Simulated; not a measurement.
For LaOF (P4/nmm, No. 129, 6 atoms in the cell; start mp-7100), PBEsol (plane waves, PAW) gives:

| Quantity | Result |
|---|---|
| lattice parameter a | 4.040 Å |
| lattice parameter c | 5.778 Å |
| bulk modulus | 116 GPa |
| band gap | 4.61 eV |

**Question.** What does r²SCAN (plane waves, PAW) give for the same quantities?

**Answer.** 
- lattice constant a: 4.077 Å (increases by 0.9 %)
- lattice parameter c: 5.825 Å (goes up by 0.8 %)
- bulk modulus: 115 GPa (stays essentially unchanged)
- band gap: 5.05 eV (rises by 0.44 eV)

Changes are worked out from the printed values.

Unless a cell is named, each level is at its own relaxed cell (PBEsol 15.72, r²SCAN 16.13 Å³/atom).

Levels without +SOC have no spin–orbit coupling; where heavier elements are present it shifts gaps, mostly down, and can invert bands. Density-functional gaps are differences of (generalised) Kohn–Sham levels.

Caveats: the bulk modulus is −V dP/dV from two relaxed cells at ±2 % in volume (PBEsol, r²SCAN); the relaxation could not lower the start's symmetry, so the cell can be a saddle point above a distorted one (PBEsol, r²SCAN). The program's density-functional and Hartree–Fock values are scalar-relativistic unless marked +SOC, with PAW data made under PBE.

A start named mp-… is a Materials Project structure, which need not be a measured phase.
